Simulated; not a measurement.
The reference is Pb in the fcc (Cu type) structure (space group Fm-3m, No. 225; a = 4.9341 Å; relaxed with 0.1 eV smearing). Axes: x, y, z lie along the cube axes.

Calculations: PBEsol (PAW, no spin-orbit coupling).

It is then changed as follows: every lattice vector is shortened by 1.50 %, atoms relaxed at fixed cell.

Question: Predict the stress tensor and what it implies for the stiffness.

Answer: Stress of the strained cell less that of the base (GPa, compression positive):
```
    2.4     0.0     0.0
    0.0     2.4     0.0
    0.0     0.0     2.4
```

Then B = −ΔP/(ΔV/V₀) with ΔV/V₀ = -0.0443 gives secant stiffness values (nonlinear terms included at this strain): B ≈ 54 GPa.

As a check, the harmonic strain energy −½ V₀ Δσ:ε is 10 meV/atom; the computed energy rise is 9.5 meV/atom.

No phonon test of stability was made.
